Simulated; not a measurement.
The reference is Cd in the hcp (Mg type) structure (space group P6_3/mmc, No. 194; relaxed with 0.1 eV smearing).

```
Cd
1.0
    3.02943     0.00000     0.00000
   -1.51472     2.62357     0.00000
    0.00000     0.00000     5.75892
Cd
2
Direct
  0.66667   0.33333   0.75000
  0.33333   0.66667   0.25000
```

Cartesian axes are those of the cell as printed.

The values are results of PBE, no spin-orbit coupling, not measurements.

Before the change:

| Property | Value |
|---|---|
| Shortest interatomic distance | 3.029 Å |
| Pressure | 0.0 GPa |

The change: the cell is stretched by 1.00 % along x with no lateral relaxation; the atoms relax in the strained cell.

Problem. How does this affect the largest internal atomic displacement?

Solution. The largest internal atomic displacement amounts to 0.013 Å.

Problem. Predict the new shortest interatomic distance.

Solution. The shortest interatomic distance increases by 0.008 Å to 3.037 Å.

Problem. Estimate the effect on the pressure.

Solution. The pressure (mean of the normal stresses, compression positive) goes from zero to -0.5 GPa.

Problem. Predict the new energy relative to the base.

Solution. The energy rises by 0.5 meV/atom.

Stability against distortions was not tested.
